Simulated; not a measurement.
Consider the energy change from cell B to cell A (1 Si replaced by Ga). Reaction: cell B + Ga (Cmce) → cell A + Si (diamond). A negative value means that the right-hand side lies lower.

Cell A: a periodic stack of composition Ga5Si7P4, 3.32 g/cm³, strained in plane, with a, b and their angle held at those of Si (diamond, Fd-3m); spin state with PBE: run without spin, k-point mesh 12×12×2.
```xyz
16
Lattice="3.8679 0.0000 0.0000 0.0000 3.8679 0.0000 0.0000 0.0000 22.3960" Properties=species:S:1:pos:R:3 pbc="T T T"
Ga     0.0000     0.0000     0.0543
P      1.9339     0.0000     1.4394
Ga     1.9339     1.9339     2.8363
P      0.0000     1.9339     4.2209
Ga     0.0000     0.0000     5.6058
P      1.9339     0.0000     6.9906
Ga     1.9339     1.9339     8.3753
P      0.0000     1.9339     9.7721
Ga     0.0000     0.0000    11.1572
Si     1.9339     0.0000    12.7019
Si     1.9339     1.9339    14.0510
Si     0.0000     1.9339    15.4373
Si     0.0000     0.0000    16.8038
Si     1.9339     0.0000    18.1703
Si     1.9339     1.9339    19.5566
Si     0.0000     1.9339    20.9057
```

Cell B: a periodic stack of composition Ga4Si8P4, 3.16 g/cm³, strained in plane, with a, b and their angle held at those of Si (diamond, Fd-3m); spin state with PBE: run without spin, k-point mesh 12×12×2.
```xyz
16
Lattice="3.8679 0.0000 0.0000 0.0000 3.8679 0.0000 0.0000 0.0000 22.0106" Properties=species:S:1:pos:R:3 pbc="T T T"
Ga     0.0000     0.0000     0.0073
P      1.9339     0.0000     1.4150
Ga     1.9339     1.9339     2.7826
P      0.0000     1.9339     4.1967
Ga     0.0000     0.0000     5.5544
P      1.9339     0.0000     6.9699
Ga     1.9339     1.9339     8.3200
P      0.0000     1.9339     9.7379
Si     0.0000     0.0000    11.0189
Si     1.9339     0.0000    12.3629
Si     1.9339     1.9339    13.7215
Si     0.0000     1.9339    15.0849
Si     0.0000     0.0000    16.4518
Si     1.9339     0.0000    17.8183
Si     1.9339     1.9339    19.1971
Si     0.0000     1.9339    20.5470
```

Reference: Si (diamond, Fd-3m), 2 atoms in the cell, a perfect crystal on lattice vectors that match the other cells', k-point mesh 12×12×17 on the run's own vectors.

Reference: Ga (Cmce), 4 atoms in the cell, k-point mesh 16×16×14 on the run's own vectors. Conventional cell: a = 4.5914 Å, b = 7.7352 Å, c = 4.5770 Å, α = 90.00°, β = 90.00°, γ = 90.00°.

Computed with an electronic-structure code (plane waves, PAW), the program's default PAW set, cutoff 420 eV, 500 eV for r2SCAN. The structures are at rest with PBE, within the held lattices; other levels are single points on them. Neutral cells; Fermi-Dirac smearing of at most 0.10 eV in the solids, energies taken to zero width. The lattices are those relaxed with PBE or held as stated, so at other levels the solids can be strained, which adds to the spread. A dispersion term (D3(BJ), or D4 for r2SCAN) was computed beside these levels and is taken off wherever the name lacks it. Static lattices, no vibrational contributions. The structures are the rest points that the relaxations reached, not proven lowest. No correction for cell size. Cell A has symmetry P-4m2 and got no random move, so less symmetric positions, which may lie lower, weren't tried. Cell B has symmetry Pmm2 and got no random move, so less symmetric positions, which may lie lower, weren't tried.

### Question
Estimate the value that r2SCAN returns for this input.

### Answer
-0.29 eV, for cell B + Ga (Cmce) → cell A + Si (diamond).

### Question
How does the value move with the functional?

### Answer
```
Level  value (eV)  less r2SCAN
-----  ----------  -----------
PBE         -0.23         0.06
```

The levels span 0.06 eV, from r2SCAN (-0.29) to PBE (-0.23).

The program is a first-principles code.
